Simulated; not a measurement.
An input (PBEsol (PAW; 420 eV plane waves; without spin-orbit coupling)):

Input:
```yaml
crystal:
  lattice:
    - [0, 2.1120886339, 2.1120886339]
    - [2.1120886339, 0, 2.1120886339]
    - [2.1120886339, 2.1120886339, 0]
  atoms:
    - { symbol: Ti, position: [0, 0, 0] }
    - { symbol: O, position: [0.5, 0.5, 0.5] }
basis: { ecutwfc: 420, ecutrho_ratio: 4, xc_grid: 2, fft_grid_basis: typed }
kpoints: { mp_grid: { grid: [19, 19, 19] } }
hamiltonian:
  xc: pbesol
  dispersion: none
  pseudopotentials: { kind: paw }
scf: { occupations: { method: fermi_dirac, width: 0.05 }, convergence: { dr2_threshold: 0.0000000002 } }
output: { forces: true, stress: true }
checkpoint: { write: state.ck, write_every: 1000 }
```

Problem. Which symmetry and how many k-points will the program report, and about how many plane waves at Γ?

Solution. Space group Fm-3m (ITA 225) with 48 operations, k-points 220 of 6859, and 339 plane waves at Γ.

Stability against distortions was not tested. No Hubbard U is applied, and correlation can decide whether such a compound is a metal. All final runs are without spin polarisation. The cell was made from CaO by this change: Ca → Ti; the result is a model cell.
